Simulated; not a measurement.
Take Cu3N (space group Pm-3m, No. 221) as the base.

```
Cu3N
1.0
    3.76491     0.00000     0.00000
    0.00000     3.76491     0.00000
    0.00000     0.00000     3.76491
N Cu
1 3
Direct
  0.00000   0.00000   0.00000
  0.50000   0.00000   0.00000
  0.00000   0.00000   0.50000
  0.00000   0.50000   0.00000
```

The other end (x = 1) is Zn₃N (space group Pm-3m, No. 221; a hypothetical phase, not in the database extracts checked): 16.82 Å³/atom, gap zero; this end may not be an ambient phase.

Method: PBEsol/PAW, no spin-orbit coupling.

Zn replaces a fraction x of Cu; each row is one arrangement (x, atoms in the cell, starting space group or random), fully relaxed.

One change was made to it. Results:

| quantity | base | after |
|---|---|---|
| mixing energy (to 0.01 eV only: unlike meshes or grids) (against an end that may be hypothetical) | – | +0.04 eV/atom |
| mean first-shell distances | – | Cu–N 1.920 Å (end compound 1.882 Å), Zn–N 2.030 Å (end compound 2.033 Å) |
| deviation of the volume from the linear (Vegard-type) interpolation | – | +0.8 % |

Name the change that was made.
A) x(Zn) = 0.333, 4 atoms, P4/mmm
B) x(Zn) = 0.667, 8 atoms, P4/mmm
C) x(Zn) = 0.833, 8 atoms, I4/mmm
D) x(Zn) = 0.667, 8 atoms, P4_2/mmc

D, x(Zn) = 0.667, 8 atoms, P4_2/mmc. For comparison, the mean first-shell distances in the other runs: x(Zn) = 0.667, 8 atoms, P4/mmm gives Cu–N 1.941 Å (end compound 1.882 Å), Zn–N 2.006 Å (end compound 2.033 Å); x(Zn) = 0.333, 4 atoms, P4/mmm gives Cu–N 1.890 Å (end compound 1.882 Å), Zn–N 2.012 Å (end compound 2.033 Å); x(Zn) = 0.833, 8 atoms, I4/mmm gives Cu–N 1.908 Å (end compound 1.882 Å), Zn–N 2.031 Å (end compound 2.033 Å).

These are small ordered cells, not random alloys; other orderings at the same x differ. Whether these cells are dynamically stable was not tested. The final runs are not spin-polarised. An odd electron count without spin: Zn3N, ZnCu2N and Zn5CuN2. Zn3N, Zn2CuN and ZnCu2N have a high density of states at the Fermi level and may be magnetic at this level. Gaps under 0.05 eV, about the width of the smearing, are given as zero. A zero or small gap of Cu3N can be the functional's error rather than a property of the material.
